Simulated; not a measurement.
**H on the 1x1 (0001) surface of WC-type MoN (cut with top plane N), one in a 2x2 cell, started at the site 'top N'**

Host crystal: WC-type MoN, a metal or without a clear band gap (PBE).

Calculation: PBE (plane waves to 420 eV, PAW).

Model: 29-atom slab, 8.0 Å thick at the start under the adsorbate (thin: gaps and levels are the slab's own), 6x6x1 mesh, Fermi-Dirac 0.1 eV, dipole correction, 12 atoms held, the rest relaxed; start symmetry kept, larger cells not searched; no spin, no spin-orbit, no U, no dispersion correction. At the end it is bonded to N. In PBE it is, or lies within 0.03 eV of, the lowest of the starts that converged.

```
Property                                                                                                                 Result
--------------------------------------------------------------------------------------  ---------------------------------------
adsorption energy against ½ H2(g)                                                                                      -1.63 eV
work function of the top face                                                                                           5.56 eV
change of the work function                                                                                            -1.34 eV
change of the step from the bottom to the top vacuum level, against the clean slab                                     -1.32 eV
energy released by relaxation                                                                                           0.30 eV
height of the binding atom over the mean of the host atoms within 0.3 Å of the top one                                  1.080 Å
nearest host atoms of the binding atom                                                  N at 1.02 Å, Mo at 2.80 Å, Mo at 2.80 Å
largest move of a host atom                                                                                              0.07 Å
cost                                                                                      about 6 core-minutes (a rough figure)
```

A negative adsorption energy means that the adsorbate is more stable on the surface than in its reference.
